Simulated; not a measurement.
A zone-centre phonon calculation of LaZn (Pm-3m, 2 atoms in the cell) with the program.

Level of theory: LDA (PW92), default PAW files made with PBE (plane waves).

```yaml
crystal:
  lattice:
    - [3.76749, 0.00000, 0.00000]
    - [0.00000, 3.76749, 0.00000]
    - [0.00000, 0.00000, 3.76749]
  atoms:
    - { symbol: La, position: [0.00000, 0.00000, 0.00000] }
    - { symbol: Zn, position: [0.50000, 0.50000, 0.50000] }
```

Reference input (self-consistent single point, DFT, LDA (PW92), plane waves, default PAW files made with PBE): basis.ecutwfc = 30.9 Ry; kpoints.mp_grid.grid = 9 9 9; hamiltonian.xc = lda; hamiltonian.pseudopotentials = {kind: paw} (the program's default PAW files); scf.occupations.method = gaussian; scf.occupations.width = 0.0073 Ry. This run's input differs from it in these lines:

Input:
```diff
@@ -11,3 +11,3 @@
 kpoints:
-  mp_grid: { grid: [9, 9, 9] }
+  mp_grid: { grid: [6, 6, 6] }
 hamiltonian:
@@ -17,6 +17,4 @@
   occupations: { method: gaussian, width: 0.0073 Ry }
-output:
-  forces: true
-  eigenvalues: true
-  stress: true
+phonons:
+  method: dfpt
```

Output (repeated stretches shortened):

```
SCF iter   1: F=—  HF=-9322.864873 eV  |F-HF|=—  |Δ(HF+E_count)|=         —  Δρ=6.65e-3  dr2=1.70e-2  ethr=1.77e-3  ⟨swp⟩=4.5  Hψ=2788  notcnv=0
all-band conjugate gradients solve this SCF's bands
preconditioner: auto → Kerker (q_TF=auto, 2.370 Å⁻¹)
SCF iter   2: F=—  HF=-9322.859217 eV  |F-HF|=—  |Δ(HF+E_count)|=   5.66e-3  Δρ=3.24e-3  dr2=5.76e-3  ethr=7.38e-5  ⟨swp⟩=2.0  Hψ=1597  notcnv=0  defer=5
   [... lines left out ...]
SCF iter   7: F=—  HF=-9322.857164 eV  |F-HF|=—  |Δ(HF+E_count)|=   1.17e-6  Δρ=4.14e-6  dr2=7.60e-9  ethr=2.03e-9  ⟨swp⟩=2.0  Hψ=939  notcnv=0  defer=5
SCF iter   8: F=—  HF=-9322.857164 eV  |F-HF|=—  |Δ(HF+E_count)|=   1.51e-9  Δρ=1.64e-6  dr2=8.91e-10  ethr=3.30e-11  ⟨swp⟩=2.5  Hψ=1027  notcnv=0  defer=5
SCF iter   9: F=—  HF=-9322.857164 eV  |F-HF|=—  |Δ(HF+E_count)|=  1.27e-10  Δρ=2.27e-7  dr2=2.81e-11  ethr=3.88e-12  ⟨swp⟩=2.8  Hψ=940  notcnv=0  defer=5
SCF iter  10: F=-9322.857164 eV  HF=-9322.857164 eV  |F-HF|=1.82e-12  |Δ(HF+E_count)|=  1.82e-12  Δρ=3.98e-8  dr2=6.62e-13  ethr=1.00e-12  ⟨swp⟩=6.5  Hψ=2791  notcnv=0
SCF 1 converged in 10 iterations: F = -9322.857164 eV  dr2 = 6.62e-13
DFPT response loops at Γ: preconditioner auto → Kerker (q_TF=auto, 2.370 Å⁻¹) (partly filled bands, converged f_vac=0.000) …
Free energy (F): -9322.857164 eV
Internal energy: -9322.842110 eV  (E = F + TS)
E sigma→0 (E₀):  -9322.849637 eV
Entropy (-TS):   -0.015054 eV (-7.527 meV/atom)
Fermi energy:    10.257616 eV
--- Phonons (Γ-DFPT): 2 representative perturbations + reference, on 40 of 216 k-points (Σ response iterations 6) ---
  k mesh reduced under 8 symmetry operations, with k and −k counted as one. Each operation leaves every solved perturbation unchanged …
  ASR residual: 4.084e-5 → 0.000e0 eV/Å²; symmetrization residual: 2.627e-6 eV/Å²
  ASR residual per site (eV/Å²): 4.08e-5 3.54e-5
  Γ frequencies (cm⁻¹): 0.00 0.00 0.00 107.57 107.57 107.57
  non-analytic LO–TO correction: not included (Born effective charges unavailable; polar crystals: no LO–TO splitting at Γ)
```

The run converged in 10 iterations. 

Summary of the result:
```
Quantity                                                                   Value
--------------------------------------------------------  ----------------------
Free energy E − TS (on the zero of these files)                    -9322.8572 eV
Fermi level (on the code's own zero)                                    10.26 eV
Zone-centre frequencies (cm⁻¹; negative means imaginary)  0, 0, 0, 108, 108, 108
```

The starting cell comes from a database of computed structures (which also holds hypothetical and non-ambient phases and stackings), without a prior relaxation at this level. Its lattice was rescaled by up to half a per cent.
